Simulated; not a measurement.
## Smallest direct gap on the k points sampled of BaFI (P4/nmm, No. 129) at several levels of theory

No measured value is used here.

| level (code) | value (eV) |
|---|---|
| LDA | 3.79 |
| PBE | … |
| PBEsol+SOC | 3.50 |
| r²SCAN+SOC | 4.10 |
| HSE06+SOC | 4.60 |
| r²SCANh | 5.04 |
| G0W0@PBEsol | … |

Task: Fill in the missing entries.

Result: 
- PBE, value (eV): 3.97
- G0W0@PBEsol, value (eV): 5.98

Computed values are for a static lattice. Levels without +SOC have no spin–orbit coupling; where heavier elements are present it shifts gaps, mostly down, and can invert bands.  Values are at the measured cell. Cutoffs and k meshes differ between the levels. The program's density-functional and Hartree–Fock values are scalar-relativistic unless marked +SOC, with PAW data made under PBE.
